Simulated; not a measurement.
Levels about the gap of amorphous Si30N40Cu (71 atoms in a cell of 801 Å³, 3.04 g/cm³; zone centre alone, so wide bands show as single levels with stretches between that a denser mesh fills), at the geometry that PBE relaxed, where it gives 4.9 GPa on a denser mesh. The participation number counts the atoms over which a state spreads; weights are charges in smoothed Voronoi cells. The levels come from a single point, so bond lengths are those of that geometry. Method of the levels: PBE, scalar-relativistic without spin-orbit coupling. Sampling: the zone centre alone; Fermi-Dirac width 0.02 eV; collinear spin, started from a total moment of 1 μB (at the end a net moment of 1.0 μB). In the spin-polarised cell the level spacing at the Fermi energy can part levels of unlike spin. At PBE the levels at the empty edge of the gap are localised (band-tail or defect states), and the nearest spread-out levels lie 1.9 eV apart at the zone centre.

A CHGNet melt-quench gave the starting glass, which DFT then relaxed. N atoms were pushed apart under 1.9 Å during the dynamics, to hinder bonds among them. The hot cell started wider than the set density and was brought back towards it in steps. It is the lowest in DFT energy of 2 quenches. It is a model cell: composition and starting density were chosen by hand, and all elements were melted together. No dispersion term was used. Its density started from a set value of 3.04 and ended at 3.04 g/cm³. The quench (nominally 450 K/ps over its main leg) was far faster than any real one, so the model tends to hold more defects than a real film. Values belong to this one cell and scatter from quench to quench. The volume was held where the preparation left it, at a PBE pressure of 4.9 GPa. Stress components on the final sampling reach 7.3 GPa. Cycles of charging lowered its energy after that relaxation.

```
E - E(highest filled), eV  filling  spin  participation number        largest on  weight N  weight Si  weight Cu
-------------------------  -------  ----  --------------------  ----------------  --------  ---------  ---------
-0.32                       filled    dn                  14.0   N, 2 neighbours      0.88       0.11       0.01
-0.31                       filled    dn                   8.4   N, 3 neighbours      0.86       0.13       0.01
-0.21                       filled    up                   7.6   N, 2 neighbours      0.86       0.13       0.01
-0.19                       filled    dn                   7.1   N, 2 neighbours      0.87       0.13       0.00
-0.11                       filled    up                   8.3   N, 2 neighbours      0.78       0.20       0.02
-0.09                       filled    dn                   6.7   N, 2 neighbours      0.79       0.21       0.01
0.00                        filled    up                  10.9  Cu, 4 neighbours      0.71       0.09       0.21
0.52                         empty    dn                   5.5  Cu, 4 neighbours      0.57       0.08       0.35
1.90                         empty    up                  12.2  Si, 4 neighbours      0.44       0.42       0.13
1.94                         empty    dn                  13.4  Si, 4 neighbours      0.44       0.43       0.13
2.36                         empty    up                   8.8  Si, 3 neighbours      0.46       0.50       0.04
2.38                         empty    dn                   9.3  Si, 3 neighbours      0.46       0.50       0.04
2.50                         empty    up                   5.8  Si, 3 neighbours      0.41       0.59       0.00
2.50                         empty    dn                   5.8  Si, 3 neighbours      0.41       0.59       0.00
```

Most localised among these is the empty level at +0.52 eV, on a Cu atom, which has 4 neighbours (N 1.86 Å, N 1.92 Å, N 2.09 Å, Si 2.54 Å).
